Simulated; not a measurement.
Consider a (110) superlattice of 11 layers of Ge and 1 of GaAs (both in the zinc blende type), in-plane lattice that of InP; the cell holds Ge22Ga1As1.

The numbers are results of PBE (plane waves to 420 eV, PAW), not measurements. Scalar-relativistic, without spin–orbit coupling; PBE gaps are too small against experiment. Its k-point mesh 7×5×2, Fermi–Dirac width 0.01 eV.

Predict its period and gap.


- period: 24.15 Å
- in-plane lattice vector: 4.215 Å
- strain of bulk Ge held on this lattice, in plane and along the normal: +3.46 and +3.37 %, then -1.22 %
- strain of bulk GaAs held on this lattice, in plane and along the normal: +3.74 and +3.66 %, then -1.51 %
- PBE gap of the superlattice over the mesh and listed points off it: closed, bands overlapping by 0.4 eV
